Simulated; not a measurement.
A (0001) superlattice of 6 layers of AlN and 6 of Al0.5Ga0.5N (both in the wurtzite type), in-plane lattice that of AlN; the cell holds Al36N48Ga12 (the alloy is one fixed pattern in a 16-atom cell, repeated, and so ordered). The layers are 15.1 Å (AlN) and 15.5 Å (Al0.5Ga0.5N) thick, and the averaged potential energy of an electron has a slope of +3.1 MV/cm × e in AlN.

The numbers are results of PBE (plane waves to 420 eV, PAW), not measurements. No spin–orbit coupling. Its k-point mesh 5×5×1, Fermi–Dirac width 0.01 eV.

Question: What slope does periodicity ask of Al0.5Ga0.5N, and what drop builds up across AlN?

Answer: The potential must return over a period, so the slope in Al0.5Ga0.5N is −(+3.1) × 15.1 / 15.5 = -3.0 MV/cm × e if the steps at the two interfaces cancel; the supercell shows -2.9. The drop across AlN is 0.47 eV.
